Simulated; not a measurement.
Consider Au in the fcc (Cu type) structure (space group Fm-3m, No. 225; a = 4.158 Å; relaxed with 0.1 eV smearing). Axes: x, y, z lie along the cube axes.

All numbers come from PBE/PAW, scalar-relativistic without spin-orbit coupling.

Base values:

| Property | Value |
|---|---|
| Shortest interatomic distance | 2.940 Å |

The change: a pure shear with ε_xy = ε_yx = 0.0143; the atoms relax in the strained cell.

Question: What happens to the stress?

Answer: The stress (xx, yy, zz, yz, xz, xy; compression positive) is (0.2, 0.2, 0.0, 0.0, 0.0, -0.7) GPa.

Question: What does the calculation give for the energy relative to the base after the change?

Answer: The energy increases by 1.0 meV/atom.

Question: How does this affect the shortest interatomic distance?

Answer: The shortest interatomic distance shrinks by 0.042 Å, from 2.940 Å to 2.898 Å.

Stability against distortions was not tested.
